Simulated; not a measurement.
The reference is Li2Se in the anti-fluorite structure (space group Fm-3m, No. 225; a = 5.945 Å). Axes: x, y, z lie along the cube axes.

Structures relaxed with PBEsol/PAW, no SOC.

Base:

Simulated powder pattern, Cu Kα, λ = 1.54184 Å (kinematic, ideal powder, no thermal factors, no anomalous dispersion; the 14 strongest lines at most, above 2 %, up to 2θ = 90°):

```json
[
 {"2θ (°)": "25.96", "I/Imax (%)": "100", "hkl": "(111)"},
 {"2θ (°)": "30.06", "I/Imax (%)": "39", "hkl": "(200)"},
 {"2θ (°)": "43.04", "I/Imax (%)": "48", "hkl": "(220)"},
 {"2θ (°)": "50.95", "I/Imax (%)": "46", "hkl": "(311)"},
 {"2θ (°)": "53.39", "I/Imax (%)": "10.0", "hkl": "(222)"},
 {"2θ (°)": "62.49", "I/Imax (%)": "7.8", "hkl": "(400)"},
 {"2θ (°)": "68.84", "I/Imax (%)": "18", "hkl": "(331)"},
 {"2θ (°)": "70.89", "I/Imax (%)": "13", "hkl": "(420)"},
 {"2θ (°)": "78.88", "I/Imax (%)": "16", "hkl": "(422)"},
 {"2θ (°)": "84.73", "I/Imax (%)": "14", "hkl": "(511)"}
]
```

Perturbation: tensile biaxial strain of 1.67 % in the plane normal to [111], as in epitaxy on a mismatched substrate; the out-of-plane cell vector and the atoms relax.

Q: How do the reflections move or split?

A: 
Simulated powder pattern, Cu Kα, λ = 1.54184 Å (kinematic, ideal powder, no thermal factors, no anomalous dispersion; the 14 strongest lines at most, above 2 %, up to 2θ = 90°):

```
2θ (°)  I/Imax (%)       hkl
------  ----------  --------
25.60          100  (1 1 -1)
26.15           32     (111)
29.80           51     (200)
42.29           32  (2 0 -2)
43.01           31     (220)
50.09           15  (1 1 -3)
50.41           30  (3 1 -1)
51.04           14     (311)
52.60           10  (2 2 -2)
61.91           10     (400)
67.59           12  (3 1 -3)
69.69          8.7  (4 0 -2)
70.72          8.3     (420)
77.84           11  (4 2 -2)
```

The indices refer to the base's conventional cell; one index is shown for lines that coincide. The space group is now R-3m (No. 166).

Whether these cells are dynamically stable was not tested.
